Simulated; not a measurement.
## Computed paths: interstitial Lu in monoclinic HfO2, charge state +3

Defect migration in monoclinic HfO2: interstitial Lu, charge state +3. Computed with PBE, PAW (plane waves to 420 eV).

96-site cell at the relaxed PBE lattice, the Γ point alone, smearing 0.01 eV, spin-restricted, no finite-size correction. Static, classical nuclei. Spin-orbit coupling is left out. The charge state is imposed; whether it is stable for some Fermi level was not computed. Sites that were not tried may lie lower.

Barriers: single points on a 2×2×2 k-point mesh shifted by half a step at the bands' geometries.

```tsv
Route	Start site over the lowest site run (eV)	Hop (Å)	Forward barrier (eV)	Backward barrier (eV)	Neighbours at the start	Neighbours at the saddle	Saddle order	Forward, on the band's own sampling (eV)
several atoms move together, Lu the farthest	0.00	1.42	0.58	0.58	O at 2.06, O at 2.08, O at 2.16, O at 2.19, O at 2.24, O at 2.40, O at 2.59 Å	2 O at 2.09, 2 O at 2.10, 2 O at 2.41 Å	not checked, on a symmetry element	0.57
several atoms move together, Lu the farthest	0.00	3.46	4.09	4.09	O at 2.06, O at 2.08, O at 2.16, O at 2.19, O at 2.24, O at 2.40, O at 2.59 Å	O at 1.93, O at 2.02, O at 2.04, O at 2.06 Å	not checked	4.09
```

Paths come from climbing-image nudged elastic band runs. Of the routes that converged and passed our checks, the lowest saddle point lies 0.58 eV above the only site run (several atoms move together, Lu the farthest); other sites, such as split forms, and other routes may lie lower. Each site has just one such 0.58 eV hop, so by itself it only takes Lu back and forth within a pair of equivalent sites and isn't the barrier to long-range migration. A band can be held on a symmetry element, so unchecked saddle points there may be too high.

The whole set of runs took about 4 core-hours (a rough figure).
